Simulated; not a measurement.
**NiCl2 under a change: one layer a cell, next layer shifted by a/√3 one way, start R-3m**

Take NiCl2 (space group R-3m, No. 166; a = 3.4492 Å, c = 17.1849 Å (hexagonal axes); ferromagnetic; layered, stacked along the Cartesian z axis) as the base.

One thing is altered: the layers are restacked (one layer a cell, next layer shifted by a/√3 one way, start R-3m; a/√3 is a third of the long diagonal of a hexagonal layer's cell, and shifts in brackets are in units of the in-plane vectors) and relaxed with the symmetry kept. The base's layers are shifted by as much the other way, which puts the Cl atoms over hollows of the next layer; here each Cl faces a Cl straight across the gap, a hypothetical stacking.

Calculations: r2SCAN+rVV10 (plane waves to 500 eV, PAW, without spin-orbit coupling). k-mesh 11×11×11 (Γ-centred); smearing 0.05 eV (Fermi–Dirac).

The volume per atom goes up by 1.733 Å³ (19.67 Å³ → 21.41 Å³) and the density shrinks by 0.30 g/cm³, from 3.65 g/cm³ to 3.35 g/cm³. The lattice parameter a shrinks by 0.005 Å to 3.444 Å and the c/a ratio goes up by 0.464 to 5.446. The shortest interatomic distance is nearly the same (2.389 Å against 2.388 Å) and the energy goes up by 17 meV/atom. The band gap grows by 0.05 eV to 2.26 eV and the gap character (in this cell's own zone, which can be folded) becomes indirect, Γ → k = (0.273, 0.455, 0.455) in the run's primitive reciprocal basis (base: indirect, T → Γ–S₀ (69 % along)). The width of the top valence band is nearly the same (0.81 eV against 0.82 eV) and the magnetic state is still ferromagnetic. The largest site moment stays 1.59 μB and the gap between layers amounts to 3.61 Å. The layer repeat distance amounts to 6.25 Å.

Stability against distortions was not tested. No Hubbard U is applied and the magnetic state is the run's own (NiCl2 ferromagnetic); other magnetic orders, which need larger cells, were not tried and can change the gap. A gap here joins edges of opposite spin (a spin-flip gap).

The program is an electronic-structure code.
